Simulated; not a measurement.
**A computed series for ZnCu: response to strain**

The reference is ZnCu in the CsCl type structure (space group Pm-3m, No. 221; a = 2.9085 Å; relaxed with 0.1 eV smearing).

Strains are applied to the cell and any free atomic positions relax.

All numbers come from DFT with PBEsol, PAW potentials and a 420 eV plane-wave cutoff, scalar-relativistic without spin-orbit coupling.

Candidates:
(a) isotropic strain +3.00 %
(b) isotropic strain −2.00 %
(c) isotropic strain −1.00 %

Notes on the quantities. energy relative to the base: free energy F.

Order them by energy relative to the base, highest first.

(a) isotropic strain +3.00 % (+38 meV/atom), (b) isotropic strain −2.00 % (+20 meV/atom), (c) isotropic strain −1.00 % (+4.9 meV/atom)

Whether these cells are dynamically stable was not tested. All final runs are without spin polarisation.
